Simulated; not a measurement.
```yaml
crystal:
  lattice:
    - [0.00000, 3.68910, 3.68910]
    - [3.68910, 0.00000, 3.68910]
    - [3.68910, 3.68910, 0.00000]
  atoms:
    - { symbol: Si, position: [0.25000, 0.25000, 0.25000] }
    - { symbol: Si, position: [0.00000, 0.00000, 0.00000] }
    - { symbol: O, position: [0.12500, 0.12500, 0.62500] }
    - { symbol: O, position: [0.12500, 0.62500, 0.12500] }
    - { symbol: O, position: [0.12500, 0.12500, 0.12500] }
    - { symbol: O, position: [0.62500, 0.12500, 0.12500] }
```

The cell is a database entry relaxed within its symmetry; it need not be the phase found at ambient conditions. Dynamical quadrupoles are not included.

Q: Is this relaxed cell dynamically stable according to harmonic phonons (finite displacements on a 4×4×4 mesh, LDA functional, plane-wave PAW, k mesh 8×8×8)? If not, where is the strongest instability?

A: No. The softest mode is 81i cm⁻¹ at q = (0.000, 0.000, 0.000) in fractions of the reciprocal vectors of this cell, and 58 of the 64 wave vectors of the mesh carry a mode beyond 15i cm⁻¹.
